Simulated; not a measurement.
Take ZrO2 (space group Pca2_1, No. 29) as the base.

```cif
data_O8Zr4
_chemical_formula_sum 'Zr4 O8'
_space_group_name_H-M_alt 'P 1'
_space_group_IT_number 1
_cell_length_a 5.32380
_cell_length_b 5.09807
_cell_length_c 5.12809
_cell_angle_alpha 90.000
_cell_angle_beta 90.000
_cell_angle_gamma 90.000
loop_
_space_group_symop_operation_xyz
  'x, y, z'
loop_
_atom_site_label
_atom_site_type_symbol
_atom_site_fract_x
_atom_site_fract_y
_atom_site_fract_z
_atom_site_occupancy
Zr1 Zr 0.03061 0.26578 0.24988 1
Zr2 Zr 0.96939 0.73422 0.74988 1
Zr3 Zr 0.53061 0.73422 0.24988 1
Zr4 Zr 0.46939 0.26578 0.74988 1
O1 O 0.36449 0.06507 0.10466 1
O2 O 0.63551 0.93493 0.60466 1
O3 O 0.86449 0.93493 0.10466 1
O4 O 0.13551 0.06507 0.60466 1
O5 O 0.22603 0.53462 0.00146 1
O6 O 0.77397 0.46538 0.50146 1
O7 O 0.72603 0.46538 0.00146 1
O8 O 0.27397 0.53462 0.50146 1
```

Computed with PBE, spin-orbit coupling left out.

Modification: the cell is scaled by 1.0045 in all directions; the atoms relax in the strained cell.

**Question.** What does the calculation give for the largest internal atomic displacement and the energy relative to the base after the change?

**Answer.** The largest internal atomic displacement comes out as 0.026 Å; the energy rises by 1.2 meV/atom.

Whether these cells are dynamically stable was not tested. This is not the structure that ZrO2 has at room temperature and ambient pressure.
